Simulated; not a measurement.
IrGe4: uniaxial strain ε_yy = +2.46 %

Start from IrGe₄ (space group P3_121, No. 152; a = 6.199 Å, c = 7.791 Å; a cell from a computed database, its experimental status unchecked). Axes: x lies along a and z along c of the hexagonal cell.

The change: uniaxial strain ε_yy = +2.46 %, all other strain components held at zero; the atoms relax in the strained cell.

Method: PBEsol, PAW, cutoff 420 eV, no SOC. Settings: 7×7×5 k-points, 0.05 eV Fermi–Dirac smearing.

```csv
quantity,base,changed,shift
space group,P3_121 (No. 152),C2 (No. 5),–
shortest interatomic distance,2.519 Å,2.526 Å,+0.007 Å
energy relative to the base (free energy F),0 meV/atom,+6.1 meV/atom,+6.1 meV/atom
"pressure (mean of the normal stresses, compression positive)",0.0 GPa,-2.8 GPa,-2.8 GPa
band gap,zero,zero,–
largest internal atomic displacement,–,0.027 Å,–
"stress (xx, yy, zz, yz, xz, xy; compression positive) (rough)",–,"(-1.9, -4.5, -1.8, 0.2, 0.0, 0.0) GPa",–
```

Without a gap, meshes like the base's 7×7×5 leave anisotropic stresses uncertain by several tenths of a GPa, and small strain energies with them. Whether these cells are dynamically stable was not tested. The final runs are not spin-polarised. An odd electron count without spin: IrGe4.
